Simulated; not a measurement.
Stackings of CdSe, each relaxed in full at PBE; most need not occur in nature. Hexagonality is the share of layers with hexagonal neighbours. Left out are stackings that lost their coordination or have a gap under 0.1 eV; one stacking stands for each hexagonality.

Values marked by level come from PBE (plane waves to 420 eV, PAW); HSE06 (plane waves to 420 eV, PAW). Geometries and values that name no level are of the first. Spin–orbit coupling is left out; PBE gaps are too small against experiment. HSE06 ran on meshes of its own (6×6×3, 6×6×6); its edges and gaps are taken over the mesh and over extra points off it, mostly where PBE has its edges.

```
polytype (h, c layers)  hexagonality (%)  PBE gap (eV)
----------------------  ----------------  ------------
3C (c)                                 0          0.49
6H (hcchcc)                        33.30          0.51
4H (hchc)                          50.00          0.52
9R (hch)                           66.70          0.53
2H (hh)                            100.0          0.54
```

Question: Does y = a + b x describe these rows, with x the second column and y the third?

Answer: The values span 0.05 only, too little against their rounding to fit.
